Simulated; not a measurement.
The parent structure is ZnS in the zinc blende structure (space group F-43m, No. 216).

```xyz
2
Lattice="0.0000 2.7217 2.7217 2.7217 0.0000 2.7217 2.7217 2.7217 0.0000" Properties=species:S:1:pos:R:3 pbc="T T T"
Zn     0.0000     0.0000     0.0000
S      1.3609     1.3609     1.3609
```

Cartesian axes are those of the cell as printed.

Method: PBE (PAW, without spin-orbit coupling).

Strains are applied to the cell and any free atomic positions relax.

One change was made to it. Results:

| quantity | base | after |
|---|---|---|
| valence-band top at Γ (three highest levels, from the VBM) | 0.00, 0.00, 0.00 eV | 0.00, -0.12, -0.20 eV |
| pressure (mean of the normal stresses, compression positive) | 0.01 GPa | 0.03 GPa |
| valley order (the lowest conduction-band minima on the path, energy above the VBM, named in the base's zone) | Γ 2.02 eV; L along ⟨111⟩ 3.26 eV; X along ⟨100⟩ 3.45 eV | Γ 1.89 eV; L along [1-1-1] 3.01 eV; X along [001] 3.21 eV; L along [111] 3.30 eV |
| energy relative to the base (free energy F) | 0 meV/atom | +4.6 meV/atom |

Problem. Name the change that was made.
A. tensor shear ε_xy = +0.57 %
B. tensor shear ε_xy = +1.43 %
C. tensor shear ε_xy = +2.00 %

Solution. C, tensor shear ε_xy = +2.00 %. For comparison, the valley order in the other runs: tensor shear ε_xy = +0.57 % gives Γ 1.98 eV; L along [1-11] 3.19 eV; L along [11-1] 3.28 eV; X along [001] 3.41 eV; tensor shear ε_xy = +1.43 % gives Γ 1.93 eV; L along [1-1-1] 3.08 eV; L along [111] 3.29 eV; X along [001] 3.30 eV.

The levels and masses belong to the bands next to the band gap. Stability against distortions was not tested.
